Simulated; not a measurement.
Start of a relaxation of zinc blende AlAs, (110) cell, strained to GaAs -2.0% (held in plane at the lattice of GaAs strained by -2 %) (the substrate's cell is 0.1 % off cubic on its mesh, so the two in-plane strains differ):

```yaml
crystal:
  lattice:
    - [3.98289, 0.00000, 0.00000]
    - [0.00000, 5.62693, 0.00000]
    - [0.00000, 0.00000, 4.09704]
  atoms:
    - { symbol: Al, position: [0.00000, 0.00000, 0.00000] }
    - { symbol: As, position: [0.50000, 0.25000, 0.00000] }
    - { symbol: Al, position: [0.50000, 0.50000, 0.50000] }
    - { symbol: As, position: [0.00000, 0.75000, 0.50000] }
```

These are PBE (plane waves to 420 eV, PAW) values and carry that method's errors. Scalar-relativistic, without spin–orbit coupling. Its k-point mesh 8×6×8, Fermi–Dirac width 0.01 eV.

Held fixed: cell quantities a, b, angles; free forces relaxed under 0.01 eV/Å.

### Question
What does it relax into, and how much energy is released?

### Answer
The energy falls by 0.006 eV, and the end has space group Imm2, which the start had and the run cannot lower.

```yaml
crystal:
  lattice:
    - [3.98289, 0.00000, 0.00000]
    - [0.00000, 5.62693, 0.00000]
    - [0.00000, 0.00000, 4.09444]
  atoms:
    - { symbol: Al, position: [0.00000, 0.99786, 0.00000] }
    - { symbol: As, position: [0.50000, 0.25214, 0.00000] }
    - { symbol: Al, position: [0.50000, 0.49786, 0.50000] }
    - { symbol: As, position: [0.00000, 0.75214, 0.50000] }
```
